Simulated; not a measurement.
**PBE against r2SCAN: VN, pressure −2 GPa**

Take VN in the rock salt structure (space group Fm-3m, No. 225; a = 4.117 Å) as the base.

(Cell as relaxed with PBE.)

Levels (PAW): PBE (420 eV, scalar-relativistic without spin-orbit coupling); r2SCAN (500 eV, no SOC).

Each level relaxes its own structure.

| base | PBE | r2SCAN |
|---|---|---|
| volume per atom | 8.72 Å³ | 8.63 Å³ |
| lattice parameter a | 4.117 Å | 4.103 Å |
| band gap | zero | zero |
| largest site moment | 0.00 μB | 0.30 μB |

One thing is altered: a negative pressure, −2 GPa.

```json
[
 {"quantity": "shortest interatomic distance", "PBE": "2.063 Å", "r2SCAN": "2.056 Å"},
 {"quantity": "band gap", "PBE": "zero", "r2SCAN": "zero"}
]
```

PBE's shortest interatomic distance lies 0.0065 Å above r2SCAN's (0.3 %); the two agree on the band gap. Neither level is exact; r2SCAN is the comparison here, not a measurement.

Real VN is a superconducting metal without magnetic order, so the small ferromagnetic moment under r2SCAN is a miss of that functional. Load acts through the strain it causes; cell and atoms are relaxed under it. Stability against distortions was not tested. The moment seeded on V in the base vanished under PBE; under r2SCAN a small one (0.30 μB) remained. Spin-polarised in the final run: r2SCAN pressure −2 GPa and r2SCAN base; the other runs are not.
